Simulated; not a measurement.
Structures of equal composition on the (111) surface of germanium: Si on all surface atoms, no caps; Si on all atoms bonded under the surface atoms, no caps. The slabs share one bottom face, and each structure is named by its start. These are constructed structures in small cells; real faces may alloy, dewet or reconstruct in larger ones, and not all known structures of the face are among them. Slabs of 32 Ge and Si atoms in a 2x2 cell, with H below; Fermi-Dirac smearing of 0.025 eV. Bottom of the slabs: built like the top, H on every dangling bond, free. Relaxed from the named starts with such symmetry as they have, on meshes of like density; energies extrapolated to zero smearing; no spin-orbit coupling, no U. Spin-polarised runs, if any, are marked in brackets, and their order is one that fits the cell; the others ran without spin. Where a second, spin-polarised start was run, the lower counts.

Computed with PBE (plane waves to 420 eV, PAW).

Question: Rank these by energy per 1x1 cell (lowest first), as PBE gives it.

Answer: Si on all atoms bonded under the surface atoms, no caps (0.000 eV, no gap over 0.04 eV on the mesh), Si on all surface atoms, no caps (0.228 eV, no gap over 0.04 eV on the mesh)
